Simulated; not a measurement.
Input:

End structure of the (111) surface of zinc-blende HgTe in its 1x1 cell (cut with top plane Hg, bottom plane Te), relaxed from an ideal cut (the real face may reconstruct), with unlike faces, outermost plane spacing 0.96 Å in the ideal cut, from a spin-polarised start:

```
CELL_PARAMETERS angstrom
      4.70179     0.00000     0.00000
     -2.35090     4.07187     0.00000
      0.00000     0.00000    28.50000
ATOMIC_POSITIONS crystal
  Te 0.00000 0.00000 0.28083
  Hg 0.66667 0.33333 0.31022
  Te 0.66667 0.33333 0.41847
  Hg 0.33333 0.66667 0.44711
  Te 0.33333 0.66667 0.55606
  Hg 0.00000 0.00000 0.58165
  Te 0.00000 0.00000 0.69422
  Hg 0.66667 0.33333 0.71144
```

Set-up: 8 atoms, Hg4Te4, 12.5 Å thick at the start; mesh 6x6x1; 0.025 eV smearing; dipole correction on; all atoms relaxed; held to the start's symmetry, so lower structures may exist; spin-polarised from one start with parallel moments (other orders not tried), no spin-orbit, no U. Its gap by band count is narrow, 0.08 eV on this mesh, and the smearing reaches across it. The starting moment vanished.

Predict the surface energy (mean of two unlike faces) from the program with PBE.

0.34 J/m²
